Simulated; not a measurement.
AgI, response to strain

The reference is AgI in the rock salt structure (space group Fm-3m, No. 225; a = 6.031 Å; a model cell, its experimental status unchecked). Axes: x, y, z lie along the cube axes.

Strains are applied to the cell and any free atomic positions relax; under biaxial strain the out-of-plane vector relaxes too.

Computed with PBE-D3(BJ), PAW, 420 eV (no spin-orbit coupling).

Notes on the quantities. energy relative to the base: free energy F.

```csv
change,electron mass,gap character,energy relative to the base,band gap,space group
base,"0.44 mₑ along k, 0.22 mₑ across (at X)","indirect, L → X",0 meV/atom,0.55 eV,Fm-3m (No. 225)
"biaxial strain +1.12 %, plane normal [001], relaxed out of plane","0.42 mₑ along k, 0.23 mₑ across (at X)","indirect, N → M",+1.5 meV/atom,0.49 eV,I4/mmm (No. 139)
isotropic strain −0.79 %,"0.45 mₑ along k, 0.22 mₑ across (at X)","indirect, L → X",+2.2 meV/atom,0.49 eV,Fm-3m (No. 225)
isotropic strain +2.02 %,"0.43 mₑ along k, 0.23 mₑ across (off the special points)","indirect, L → X",___,___,Fm-3m (No. 225)
tensor shear ε_yz = +0.30 %,"0.44 mₑ along k, 0.22 mₑ across (at X)","indirect, R → X",0.0 meV/atom,0.55 eV,Immm (No. 71)
```

Question: What belongs in the blanks?

Answer: 
- isotropic strain +2.02 %, energy relative to the base: +12 meV/atom
- isotropic strain +2.02 %, band gap: 0.72 eV

Spin-orbit coupling, missing from the scalar runs, can matter with I. Masses are band curvatures over ±0.01 Å⁻¹ around the edge. Along k means along the line from Γ to the band edge. Stability against distortions was not tested. The base started in Pnma and relaxed to Fm-3m at this level. This is not the structure that AgI has at room temperature and ambient pressure. k-point labels follow each cell's own Brillouin zone.
